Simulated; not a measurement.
Start from KMgF$_{3}$ in the cubic perovskite structure (space group Pm-3m, No. 221; a = 3.991 Å). Axes: x, y, z lie along the cube axes.

Structures relaxed with PBEsol (PAW; 420 eV plane waves; scalar-relativistic without spin-orbit coupling).

Base:

Simulated powder pattern, Mo Kα, λ = 0.71073 Å (kinematic, ideal powder, no thermal factors, no anomalous dispersion; the 14 strongest lines at most, above 2 %, up to 2θ = 40°):

| 2θ (°) | I/Imax (%) | hkl |
|---|---|---|
| 14.47 | 77 | (110) |
| 17.74 | 72 | (111) |
| 20.51 | 100 | (200) |
| 25.19 | 32 | (211) |
| 29.17 | 58 | (220) |
| 32.71 | 14 | (310) |
| 34.35 | 17 | (311) |
| 35.93 | 17 | (222) |
| 38.92 | 16 | (321) |

After one change:

Simulated powder pattern, Mo Kα, λ = 0.71073 Å (kinematic, ideal powder, no thermal factors, no anomalous dispersion; the 14 strongest lines at most, above 2 %, up to 2θ = 40°):

| 2θ (°) | I/Imax (%) |
|---|---|
| 14.47 | 36 |
| 14.51 | 71 |
| 17.78 | 100 |
| 20.51 | 93 |
| 20.64 | 46 |
| 25.22 | 30 |
| 25.30 | 15 |
| 29.17 | 27 |
| 29.26 | 53 |
| 34.37 | 16 |
| 34.53 | 7.9 |
| 36.00 | 24 |
| 38.94 | 7.2 |
| 38.99 | 7.2 |

Task: Name the change that was made.
A) uniaxial strain ε_zz = −1.20 %
B) uniaxial strain ε_zz = −2.40 %
C) uniaxial strain ε_zz = −0.60 %
D) uniaxial strain ε_zz = −1.80 %

Result: C, uniaxial strain ε_zz = −0.60 %. Its volume per atom is 12.64 Å³ against 12.72 Å³, and its space group is P4/mmm (No. 123).

Whether these cells are dynamically stable was not tested.
